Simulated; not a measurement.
Response to strain in PbO

Base system: PbO (space group P4/nmm, No. 129; a = 4.0342 Å, c = 4.9937 Å; layered, stacked along the Cartesian z axis).

Strains are applied to the cell and any free atomic positions relax.

Computed with PBE-D3(BJ), no SOC.

Notes on the quantities. energy relative to the base: free energy F.

| isotropic strain (%) | energy relative to the base (meV/atom) |
|---|---|
| 0 | 0.0 |
| 1.2 | 2.9 |
| 1.8 | 6.4 |
| 2.4 | ? |
| 3 | 17.0 |

**Question.** Fit ΔE = Aε² + Bε³ (ε in %) to the rows shown and predict the withheld row.

**Answer.** Least squares on the printed values gives A = 2.10 and B = -0.071 meV/atom (largest residual 0.0 meV/atom); this predicts 11.1 meV/atom, and the run gives 11.1 meV/atom, in agreement.

Stability against distortions was not tested. The D3 term's C6 switches between coordination references near this geometry, which can add small steps to energies.
